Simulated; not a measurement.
# (Si)8/(Ge)4 diamond-type (110) superlattice on Ge (the substrate's cell is 0.3 % off cubic on its mesh, so the two in-plane strains differ)

A (110) superlattice of 8 layers of Si and 4 of Ge (both in the diamond structure), in-plane lattice that of Ge; the cell holds Si16Ge8; the substrate's cell, relaxed on its own mesh, departs from cubic by 0.3 %.

Methods: PBE (plane waves to 420 eV, PAW); r2SCAN (plane waves to 500 eV, PAW). Geometries and values that name no level are of the first. No spin–orbit coupling; PBE gaps are too small against experiment. Its k-point mesh 8×6×2, Fermi–Dirac width 0.01 eV.

- period: 23.29 Å
- in-plane lattice vector: 4.078 Å
- strain of bulk Si held on this lattice, in plane and along the normal: +5.42 and +5.13 %, then -1.89 %
- PBE gap of the superlattice over the mesh and listed points off it: 0.20 eV
- r2SCAN gap of the superlattice over the mesh and listed points off it: 0.36 eV

```yaml
crystal:
  lattice:
    - [4.07765, 0.00000, 0.00000]
    - [0.00000, 5.75065, 0.00000]
    - [0.00000, 0.00000, 23.29459]
  atoms:
    - { symbol: Si, position: [0.00000, 0.00629, 0.99921] }
    - { symbol: Si, position: [0.50000, 0.24371, 0.99921] }
    - { symbol: Si, position: [0.50000, 0.50445, 0.07950] }
    - { symbol: Si, position: [0.00000, 0.74555, 0.07950] }
    - { symbol: Si, position: [0.00000, 0.00319, 0.16074] }
    - { symbol: Si, position: [0.50000, 0.24681, 0.16074] }
    - { symbol: Si, position: [0.50000, 0.50330, 0.24216] }
    - { symbol: Si, position: [0.00000, 0.74670, 0.24216] }
    - { symbol: Si, position: [0.00000, 0.00330, 0.32353] }
    - { symbol: Si, position: [0.50000, 0.24670, 0.32353] }
    - { symbol: Si, position: [0.50000, 0.50319, 0.40494] }
    - { symbol: Si, position: [0.00000, 0.74681, 0.40494] }
    - { symbol: Si, position: [0.00000, 0.00445, 0.48619] }
    - { symbol: Si, position: [0.50000, 0.24555, 0.48619] }
    - { symbol: Si, position: [0.50000, 0.50629, 0.56648] }
    - { symbol: Si, position: [0.00000, 0.74371, 0.56648] }
    - { symbol: Ge, position: [0.00000, 0.99731, 0.65082] }
    - { symbol: Ge, position: [0.50000, 0.25269, 0.65082] }
    - { symbol: Ge, position: [0.50000, 0.49914, 0.73903] }
    - { symbol: Ge, position: [0.00000, 0.75086, 0.73903] }
    - { symbol: Ge, position: [0.00000, 0.99914, 0.82666] }
    - { symbol: Ge, position: [0.50000, 0.25086, 0.82666] }
    - { symbol: Ge, position: [0.50000, 0.49731, 0.91487] }
    - { symbol: Ge, position: [0.00000, 0.75269, 0.91487] }
```
